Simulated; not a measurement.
# A computed series for CaClF: pressure series

The reference is CaClF (space group P4/nmm, No. 129; a = 3.907 Å, c = 6.959 Å).

Cell and atoms are relaxed at each pressure.

Levels (PAW): PBE (420 eV, no spin-orbit coupling); r2SCAN (500 eV, no spin-orbit coupling).

The base cell above is that of PBE; each level relaxes its own structures.

```csv
case,"band gap, PBE","band gap, r2SCAN"
pressure 0.3 GPa,5.66 eV,6.28 eV
pressure 0.7 GPa,5.67 eV,6.28 eV
pressure 1.5 GPa,5.65 eV,6.27 eV
pressure 3 GPa,5.62 eV,6.24 eV
pressure 5 GPa,5.58 eV,6.20 eV
pressure 7.5 GPa,5.54 eV,6.14 eV
pressure 10 GPa,5.49 eV,6.09 eV
```

PBE lies below r2SCAN in every row, by 0.60 eV to 0.62 eV. Near ties aside, they put the cases in the same order.

Load acts through the strain it causes; cell and atoms are relaxed under it. Whether these cells are dynamically stable was not tested. Competing high-pressure phases were not computed.
